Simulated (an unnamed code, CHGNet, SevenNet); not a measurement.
# How well does each level of theory give the enthalpy of formation of NiAs-type NiSb?

Reference value: -0.34 eV/atom (measured, 298 K, no zero-point or thermal correction, sources range from -0.434 to -0.340; as tabulated in Zhang et al. (2018), doi:10.1038/s41524-018-0065-z).

```
level (code)              value (eV/atom)  difference (eV/atom)
------------------------  ---------------  --------------------
CHGNet-r²SCAN (CHGNet)             -0.253                +0.087
SevenNet-0 (SevenNet)              -0.285                +0.055
SevenNet-l3i5 (SevenNet)           -0.284                +0.056
LDA (unnamed code)                       -0.324                +0.016
PBE (unnamed code)                       -0.259                +0.081
PBEsol (unnamed code)                    -0.310                +0.030
r²SCAN (unnamed code)                    -0.255                +0.085
HSE06 (unnamed code)                     -0.350                -0.010
PBE0 (unnamed code)                      -0.356                -0.016
```

With a margin of 0.094 eV/atom (twice that across the reference) picked here for doubts on the reference and the settings, and for temperature and zero-point motion, these levels can't be ranked.

The reference has no zero-point or thermal correction, while the calculations are for a static lattice, so the differences are not the levels' errors alone.  Density-functional levels without +SOC have no spin–orbit coupling, which shifts binding energies of heavy elements. PBE: an element that serves as reference relaxed to a cell well above its measured volume. HSE06, PBE0: the run has no spin polarisation, so it can have missed a magnetic state. Each level is taken at its own relaxed cell. Cutoffs and k meshes differ between the levels. The unnamed code's density-functional and Hartree–Fock values are scalar-relativistic unless marked +SOC, with PAW data made under PBE.

Machine-learned potentials (CHGNet-r²SCAN, SevenNet-0, SevenNet-l3i5) are trained on DFT data, which may include these solids.

Differences are worked out from the printed values.

The unnamed code is a program for electronic structure.
